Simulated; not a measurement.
La2O3 under load (space group P-3m1), PBEsol with spin-orbit coupling, rigid bands run with an electronic-structure code. Condition of this run: hydrostatic pressure 5 GPa (the target of the relaxation). Band gap 3.75 eV, N_c = 1.15e20 cm⁻³ and N_v = 6.48e20 cm⁻³ at 300 K, conductivity masses along y (a = (3.88, 0.00, 0.00) Å; b = (-1.94, 3.36, 0.00) Å; c = (0.00, 0.00, 5.88) Å) of 1.97 mₑ (electrons) and 2.51 mₑ (holes). Take k_BT = 0.02585 eV.

### Question
What thermal injection velocity √(2k_BT/πm) limits a ballistic channel along the direction named?

### Answer
3.83e6 cm/s for electrons and 3.40e6 cm/s for holes, a ratio of √(m_h/m_e) = 1.13, for dilute carriers.

### Question
A film of it is 5 nm thick, with its normal along the direction named. Estimate the confinement energies in an infinite well.

### Answer
ħ²π²/(2m t²) = 0.376 eV·nm²/(m/mₑ × t²) gives 7.64 meV for electrons and 5.99 meV for holes, so the gap would widen to about 3.76 eV. Finite barriers and nonparabolic bands lower this, and with several valleys or bands the heaviest mass along the normal sets the lowest level, not this average.

### Question
Find the intrinsic carrier density and the intrinsic Fermi level.

### Answer
n_i = √(N_c N_v) exp(−E_g/2k_BT) = 2.73e20 × exp(−72.53) = 8.7e-12 cm⁻³. The level lies (k_BT/2) ln(N_v/N_c) = 22 meV from mid-gap (positive towards the conduction band). Each 0.1 eV added to the gap lowers n_i by a factor of 6.9.

Rigid bands with the computed gap; masses take one relaxation time for all states.
